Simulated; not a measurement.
**Hypothetical zinc blende LiF: response to strain**

The parent structure is LiF in the zinc blende structure (space group F-43m, No. 216; a hypothetical phase, not in the database extracts checked).

```yaml
crystal:
  lattice:
    - [0.00000, 2.14514, 2.14514]
    - [2.14514, 0.00000, 2.14514]
    - [2.14514, 2.14514, 0.00000]
  atoms:
    - { symbol: F, position: [0.75000, 0.75000, 0.75000] }
    - { symbol: Li, position: [0.00000, 0.00000, 0.00000] }
```

Cartesian axes are those of the cell as printed.

Strains are applied to the cell and any free atomic positions relax; under biaxial strain the out-of-plane vector relaxes too; under stress the whole cell relaxes.

Calculations: Kohn–Sham DFT with the r2SCAN functional, run with PAW and 500 eV plane waves, no spin-orbit coupling.

Notes on the quantities. pressure: mean of the normal stresses, compression positive.

| variant | band gap | pressure | space group |
|---|---|---|---|
| base | 8.66 eV | 0.00 GPa | F-43m (No. 216) |
| biaxial strain −1.62 %, plane normal [001], relaxed out of plane | 8.69 eV | 0.57 GPa | I-4m2 (No. 119) |
| biaxial strain −4.19 %, plane normal [111], relaxed out of plane | 8.87 eV | 3.82 GPa | R3m (No. 160) |
| biaxial strain −4.18 %, plane normal [111], relaxed out of plane | 8.87 eV | 3.81 GPa | R3m (No. 160) |
| isotropic strain +4.89 % | 7.89 eV | -6.21 GPa | F-43m (No. 216) |
| uniaxial strain ε_yy = +0.62 % | 8.62 eV | -0.36 GPa | I-4m2 (No. 119) |
| uniaxial strain ε_zz = +1.62 % | 8.56 eV | -0.91 GPa | I-4m2 (No. 119) |
| uniaxial stress, 3 GPa tension along x | 8.49 eV | – | I-4m2 (No. 119) |
| tensor shear ε_xz = +1.41 % | 8.60 eV | 0.00 GPa | Imm2 (No. 44) |
| uniaxial stress, 8 GPa tension along x | 8.19 eV | – | I-4m2 (No. 119) |

Stability under load was not tested beyond the relaxation. Under 8 GPa tension along x the cell stretches far beyond the small-strain range, but each atom keeps its four nearest neighbours: it is still a distorted zinc blende structure.
